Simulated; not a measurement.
A structure of (PbS)2/(PbSe)12 rock salt (110) superlattice on PbS off equilibrium:

```xyz
28
Lattice="4.2494 0.0000 0.0000 0.0000 6.0053 0.0000 0.0000 0.0000 31.2628" Properties=species:S:1:pos:R:3 pbc="T T T"
Pb     0.0000     0.0000     0.0000
S      0.0000     3.0026     0.0000
Pb     2.1247     3.0026     2.1247
S      2.1247     0.0000     2.1247
Pb     0.0000     0.0000     4.3126
Se     0.0000     3.0026     4.3126
Pb     2.1247     3.0026     6.5637
Se     2.1247     0.0000     6.5637
Pb     0.0000     0.0000     8.8148
Se     0.0000     3.0026     8.8148
Pb     2.1247     3.0026    11.0660
Se     2.1247     0.0000    11.0660
Pb     0.0000     0.0000    13.3171
Se     0.0000     3.0026    13.3171
Pb     2.1247     3.0026    15.5682
Se     2.1247     0.0000    15.5682
Pb     0.0000     0.0000    17.8193
Se     0.0000     3.0026    17.8193
Pb     2.1247     3.0026    20.0704
Se     2.1247     0.0000    20.0704
Pb     0.0000     0.0000    22.3215
Se     0.0000     3.0026    22.3215
Pb     2.1247     3.0026    24.5727
Se     2.1247     0.0000    24.5727
Pb     0.0000     0.0000    26.8238
Se     0.0000     3.0026    26.8238
Pb     2.1247     3.0026    29.0749
Se     2.1247     0.0000    29.0749
```

The numbers are results of PBE (plane waves to 420 eV, PAW), not measurements. Scalar-relativistic, without spin–orbit coupling. Its k-point mesh 7×5×1, Fermi–Dirac width 0.01 eV.

Q: What forces act on the atoms (eV/Å, in the order given), and what is the pressure?

A: 
```
atom     Fx     Fy      Fz
----  -----  -----  ------
Pb1   0.000  0.000   0.247
S2    0.000  0.000  -0.122
Pb3   0.000  0.000  -0.247
S4    0.000  0.000   0.122
Pb5   0.000  0.000  -0.185
Se6   0.000  0.000   0.152
Pb7   0.000  0.000   0.029
Se8   0.000  0.000  -0.003
Pb9   0.000  0.000   0.006
Se10  0.000  0.000  -0.004
Pb11  0.000  0.000   0.003
Se12  0.000  0.000   0.000
Pb13  0.000  0.000   0.001
Se14  0.000  0.000  -0.001
Pb15  0.000  0.000   0.001
Se16  0.000  0.000   0.000
Pb17  0.000  0.000  -0.001
Se18  0.000  0.000   0.000
Pb19  0.000  0.000  -0.001
Se20  0.000  0.000   0.001
Pb21  0.000  0.000  -0.003
Se22  0.000  0.000   0.000
Pb23  0.000  0.000  -0.006
Se24  0.000  0.000   0.004
Pb25  0.000  0.000  -0.029
Se26  0.000  0.000   0.003
Pb27  0.000  0.000   0.185
Se28  0.000  0.000  -0.152
```

Pressure: 2.09 GPa.
